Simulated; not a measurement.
Functionals compared on F on monolayer 1H WS2, one in a 3x3 cell, started at the site 'top S', in the program (plane waves, PAW). The structure was relaxed with PBE; the other rows are single points on it, each with its references at the same level. Cutoff 420 eV (500 eV for r2SCAN). The points keep PBE's geometry, so the relaxation of a polaron and the settling of charge on one site are left out.

Slab: 28 atoms; k 2x2x1, smearing 0.01 eV, dipole-corrected; 1 atoms held, the rest relaxed; held to the part of the start's symmetry that mesh and held atoms allow; spin-polarised, ending with about 1.0 μB a cell; orders that need a larger cell were not tried, no spin-orbit, no U, no dispersion correction. At the end it is bonded to S. In PBE it is, or lies within 0.03 eV of, the lowest of the starts that converged. These notes are the PBE run's. RPBE: The program's check for a lower electronic state was not made. r2SCAN: The program's check for a lower electronic state was not made. Adsorption energies are against ½ F2(g). A negative adsorption energy means that the adsorbate is more stable on the surface than in its reference.

| functional | adsorption energy (eV) | magnetic moment of the cell (μB) | rough cost of the single point |
|---|---|---|---|
| PBE | -0.39 | 1.00 | – |
| RPBE | -0.29 | 1.00 | around 3 core-minutes (rough) |
| r2SCAN | ___ | 1.00 | very roughly 6 core-minutes |

Task: Complete the blanks.

Result: 
- r2SCAN, adsorption energy (eV): -0.36

The program is a code for electronic structure.
